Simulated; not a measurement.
**Response to strain in hypothetical Fmmm Ga**

Start from Ga (space group Fmmm, No. 69; a = 2.740 Å, b = 5.061 Å, c = 10.272 Å; a hypothetical phase, not in the database extracts checked; relaxed with 0.1 eV smearing). Axes: x, y, z lie along a, b, c of the conventional cell.

Strains are applied to the cell and any free atomic positions relax; under biaxial strain the out-of-plane vector relaxes too.

The values are results of r2SCAN+rVV10/PAW, spin-orbit coupling left out, not measurements.

Notes on the quantities. pressure: mean of the normal stresses, compression positive.

| change | volume per atom | space group | pressure |
|---|---|---|---|
| base | 17.81 Å³ | Fmmm (No. 69) | 0.0 GPa |
| biaxial strain +2.91 %, plane normal [001], relaxed out of plane | 18.49 Å³ | Fmmm (No. 69) | -1.9 GPa |
| isotropic strain −3.83 % | 15.84 Å³ | Fmmm (No. 69) | 9.9 GPa |
| uniaxial strain ε_xx = −2.79 % | 17.31 Å³ | Fmmm (No. 69) | 2.0 GPa |
| tensor shear ε_xz = +0.95 % | 17.81 Å³ | C2/m (No. 12) | 0.0 GPa |

Whether these cells are dynamically stable was not tested. The base started in Cmce and relaxed to Fmmm at this level.
